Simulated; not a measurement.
The parent structure is KMgF3 in the cubic perovskite structure (space group Pm-3m, No. 221; a = 3.9913 Å). Axes: x, y, z lie along the cube axes.

Method: PBEsol/PAW, without spin-orbit coupling.

One thing is altered: the cell is stretched by 2.40 % along z with no lateral relaxation, atoms relaxed at fixed cell.

### Question
Predict the stress tensor and what it implies for the stiffness.

### Answer
Stress of the strained cell less that of the base (GPa, compression positive):
```
  -0.89    0.00    0.00
   0.00   -0.89    0.00
   0.00    0.00   -2.92
```

Then −Δσ_ii/ε with ε = 0.0240 gives secant stiffness values (nonlinear terms included at this strain): C33 ≈ 122 GPa, C13 ≈ 37 GPa and C23 ≈ 37 GPa.

Whether these cells are dynamically stable was not tested.
